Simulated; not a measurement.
A structure of Hf-slab on WSe2 (a run towards one local minimum of the spacing) (WSe2 trigonal-prismatic (1H); layers strained to one cell) off equilibrium:

```yaml
crystal:
  lattice:
    - [3.28548, 0.00000, 0.00000]
    - [-1.64274, 2.84531, 0.00000]
    - [0.00000, 0.00000, 31.76000]
  atoms:
    - { symbol: Se, position: [0.66667, 0.33333, 0.28338] }
    - { symbol: W, position: [0.33333, 0.66667, 0.33627] }
    - { symbol: Se, position: [0.66667, 0.33333, 0.38917] }
    - { symbol: Hf, position: [0.00000, 0.00000, 0.48048] }
    - { symbol: Hf, position: [0.66667, 0.33333, 0.55919] }
    - { symbol: Hf, position: [0.00000, 0.00000, 0.63791] }
    - { symbol: Hf, position: [0.66667, 0.33333, 0.71662] }
```

These are PBE (plane waves to 420 eV, PAW) values and carry that method's errors. No spin–orbit coupling. Its k-point mesh 15×15×1, Fermi–Dirac width 0.05 eV. A dipole correction is on.

What forces act on the atoms (eV/Å, in the order given)?


```tsv
atom	Fx	Fy	Fz
Se1	0.000	0.000	-0.205
W2	0.000	0.000	-0.583
Se3	0.000	0.000	0.929
Hf4	0.000	0.000	0.485
Hf5	0.000	0.000	-0.857
Hf6	0.000	0.000	0.934
Hf7	0.000	0.000	-0.703
```
